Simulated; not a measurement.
Take KNbO₃ (space group P4mm, No. 99; a = 3.992 Å, c = 4.229 Å) as the base.

(Cell as relaxed with PBE.)

Levels (PAW, earlier PAW set): PBE (420 eV, no SOC); r2SCAN (500 eV, spin-orbit coupling left out).

Each level relaxes its own structure.

```csv
base,PBE,r2SCAN
volume per atom,13.48 Å³,12.99 Å³
lattice parameter a,3.992 Å,3.975 Å
band gap,1.60 eV,2.01 eV
```

The change: a hydrostatic pressure of 4.2 GPa.

```json
[
 {"quantity": "shift of the gap caused by the change", "PBE": "+0.02 eV", "r2SCAN": "+0.03 eV"},
 {"quantity": "c/a ratio", "PBE": "1.027", "r2SCAN": "1.019"},
 {"quantity": "shortest interatomic distance", "PBE": "1.859 Å", "r2SCAN": "1.861 Å"}
]
```

PBE's c/a ratio lies 0.008 above r2SCAN's; PBE's shortest interatomic distance lies 0.002 Å below r2SCAN's (0.1 %). Neither level is exact; r2SCAN is the comparison here, not a measurement.

Load acts through the strain it causes; cell and atoms are relaxed under it. Whether these cells are dynamically stable was not tested. This is not the structure that KNbO3 has at room temperature and ambient pressure.
